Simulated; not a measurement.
**(AlP)n/(ZnS)m (110) superlattices, zinc blende type**

Atoms and period relaxed at a fixed in-plane lattice; gaps on the mesh and listed points. Materials are held in the type named, stable or not.

Level of theory: PBE (plane waves to 420 eV, PAW). Spin–orbit coupling is left out; PBE gaps are too small against experiment.

```csv
n/m,in-plane lattice,period (Å),PBE gap (eV)
(1) 6/12,AlP,34.58,1.64
(2) 7/5,AlP,23.17,1.85
(3) 7/7,AlP,26.98,1.84
(4) 8/4,AlP,23.20,1.83
(5) 13/3,AlP,[?],[?]
(6) 7/7,ZnS,27.19,1.78
```

Q: Some entries are withheld; supply them.

A: 
- (5) 13/3, PBE gap (eV): 1.72
- (5) 13/3, period (Å): 31.03
